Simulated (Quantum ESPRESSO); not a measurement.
# Convergence test for CuAu (Pm, 2 atoms in the cell)

```yaml
crystal:
  lattice:
    - [2.85070, 0.00000, 0.00000]
    - [0.00000, 2.85070, 0.00000]
    - [0.00000, 0.00000, 3.58161]
  atoms:
    - { symbol: Cu, position: [0.51811, 0.49998, 0.50125] }
    - { symbol: Au, position: [0.98189, 0.00002, 0.99875] }
```

Computed with PBEsol, GBRV 1.5 ultrasoft (PBESOL) pseudopotentials (plane waves; Quantum ESPRESSO).

The starting cell comes from a database of computed structures (which also holds hypothetical and non-ambient phases and stackings), without a prior relaxation at this level. Its atoms were displaced at random from the sites of space group no. 123. Spin polarisation is off. In the base run, with a pressure of about -4 GPa the cell is away from its equilibrium volume at this level.

Held fixed: ecutwfc = 50 Ry; ecutrho = 400 Ry; occupations = smearing; smearing = methfessel-paxton; degauss = 0.019992 Ry; potentials = {Cu: cu_pbesol_v1.2.uspp.F.UPF, Au: au_pbesol_v1.uspp.F.UPF}; conv_thr = 1e-11 Ry; mixing_beta = 0.5.

ΔF is the free energy per atom less that of the last row (automatic 13 13 10 0 0 0).

The series runs over K_POINTS = automatic 1 1 1 0 0 0; automatic 2 2 2 0 0 0; automatic 3 3 2 0 0 0; automatic 4 4 3 0 0 0; automatic 5 5 4 0 0 0; automatic 6 6 5 0 0 0; automatic 8 8 6 0 0 0; automatic 9 9 8 0 0 0; automatic 11 11 9 0 0 0; automatic 13 13 10 0 0 0.

### Question
From which setting on does the largest force stay within 0.02 eV/Å of the last one?

### Answer
From K_POINTS = automatic 3 3 2 0 0 0 on; the one before it is off by 0.23 eV/Å. The value it settles on is 0.386 eV/Å at this level of theory and with the other settings as held.

| K_POINTS | ΔF (meV/atom) | pressure (GPa) | largest force (eV/Å) | k-points | iterations |
|---|---|---|---|---|---|
| automatic 1 1 1 0 0 0 | -2547.1 | 4.19 | 0.899 | 1 | 13 |
| automatic 2 2 2 0 0 0 | 1006.5 | 4.73 | 0.158 | 8 | 17 |
| automatic 3 3 2 0 0 0 | -185.8 | -6.26 | 0.398 | 10 | 12 |
| automatic 4 4 3 0 0 0 | 72.2 | -2.71 | 0.400 | 26 | 14 |
| automatic 5 5 4 0 0 0 | -48.6 | -4.57 | 0.388 | 51 | 13 |
| automatic 6 6 5 0 0 0 | 14.7 | -3.63 | 0.404 | 92 | 13 |
| automatic 8 8 6 0 0 0 | 0.98 | -3.55 | 0.385 | 196 | 14 |
| automatic 9 9 8 0 0 0 | -2.9 | -4.19 | 0.385 | 325 | 14 |
| automatic 11 11 9 0 0 0 | -1.98 | -4.12 | 0.384 | 545 | 13 |
| automatic 13 13 10 0 0 0 | 0.00 | -3.97 | 0.386 | 846 | 14 |
